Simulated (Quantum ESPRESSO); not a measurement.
**Sensitivity of a calculation on Sr3Mg (Fm-3m, 4 atoms in the cell) to its settings**

```xyz
4
Lattice="0.0000 4.4459 4.4459 4.4459 0.0000 4.4459 4.4459 4.4459 0.0000" Properties=species:S:1:pos:R:3 pbc="T T T"
Sr     4.4459     4.4459     4.4459
Sr     6.6689     6.6689     6.6689
Sr     2.2230     2.2230     2.2230
Mg     0.0000     0.0000     0.0000
```

Base run A: PBEsol, PseudoDojo standard norm-conserving (PBESOL) pseudopotentials in Quantum ESPRESSO, self-consistent single point.

Its settings: ecutwfc = 85 Ry; occupations = smearing; smearing = marzari-vanderbilt; degauss = 0.0073499 Ry; potentials = {Sr: Sr.upf, Mg: Mg.upf}; K_POINTS = automatic 5 5 5 0 0 0; conv_thr = 1e-09 Ry.

The starting cell comes from a database of computed structures (which also holds hypothetical and non-ambient phases and stackings), without a prior relaxation at this level.

ΔF is the free energy per atom less that of run A. A dash stands where there is no value to compare (another energy zero or no entropy term, no result, no spin, no clean gap, or a mesh too coarse for one). Total energies depend on the potentials, the functional and any Hubbard or dispersion term, so they are compared only between runs that share all of them.

Run A gave: pressure (GPa) -0.78; k-points 10.

Runs:
- B: K_POINTS: automatic 5 5 5 0 0 0 → automatic 3 3 3 1 1 1
- C: nosym: default → true
- D: ecutrho: default → 1020 Ry
- E: nbnd: default → 28
- F: degauss: 0.0073499 Ry → 0.02205 Ry; K_POINTS: automatic 5 5 5 0 0 0 → automatic 4 4 4 0 0 0
- G: smearing: marzari-vanderbilt → methfessel-paxton; degauss: 0.0073499 Ry → 0.0147 Ry
- H: lattice scaled by 0.985; ecutwfc: 85 Ry → 51 Ry
- I: conv_thr: 1e-09 Ry → 1e-05 Ry
- J: ecutwfc: 85 Ry → 110 Ry; pseudopotentials: {Sr: Sr.upf, Mg: Mg.upf} → {Sr: Sr.pbe-spn-kjpaw_psl.1.0.0.UPF, Mg: Mg.pbe-spn-kjpaw_psl.1.0.0.UPF}; ecutrho: default → 770 Ry; input_dft: default → pbesol
- K: diagonalization: default → rmm-davidson
- L: mixing_ndim: default → 2

Task: What does run G change against A?

Result: The free energy goes down by 2.8 meV/atom and the pressure moves little (-0.78 to -0.68 GPa).

Task: What does run F change against A?

Result: The free energy rises by 1.5 meV/atom and the pressure goes from -0.78 to -0.60 GPa.

The k-meshes are coarse for a metal: run B, which changes only the mesh, shifts the free energy by 14.6 meV/atom, so the smaller shifts of F and G hold for their meshes only. In run H the large rise in energy and the strongly negative pressure come from the low cutoff, not from the compression, which by itself would raise the pressure.

```tsv
run	ΔF (meV/atom)	pressure (GPa)	k-points
A	0.00	-0.78	10
B	-14.6	-0.79	6
C	0.00	-0.78	63
D	0.03	-0.78	10
E	0.00	-0.78	10
F	1.48	-0.60	8
G	-2.8	-0.68	10
H	762.2	-17.35	10
I	0.01	-0.77	10
J	–	-0.79	10
K	0.00	-0.78	10
L	0.00	-0.78	10
```
